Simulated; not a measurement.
## CsPbF3: pressure 60 GPa

Base system: CsPbF₃ in the cubic perovskite structure (space group Pm-3m, No. 221; a = 4.8142 Å).

Now apply this change: cell and atoms relaxed at a pressure of 60 GPa.

The values are results of Kohn–Sham DFT with the PBEsol functional, run with PAW and 420 eV plane waves, scalar-relativistic without spin-orbit coupling, not measurements. Γ-centred 7×7×7 mesh, Fermi–Dirac width 0.05 eV.

The volume per atom drops by 8.13 Å³ (22.32 Å³ → 14.19 Å³) and the density rises by 3.39 g/cm³ (5.91 g/cm³ → 9.30 g/cm³). The lattice parameter a shrinks by 0.675 Å to 4.139 Å and the shortest interatomic distance falls by 0.337 Å to 2.070 Å. The enthalpy H = E + PV relative to the base's energy is +6.30 eV/atom and the band gap becomes zero (base: 2.62 eV).

The mesh was chosen for an insulator and is coarse for the gapless case. Spin-orbit coupling, missing from the scalar runs, can matter with Pb. Load acts through the strain it causes; cell and atoms are relaxed under it. No phonon test of stability was made. No other phases were tried under pressure. The final runs are not spin-polarised. Many cubic perovskites are stable only at high temperature; tilts and polar distortions were not tested. The zero or small gap of CsPbF3 under pressure 60 GPa can change with the level of theory.
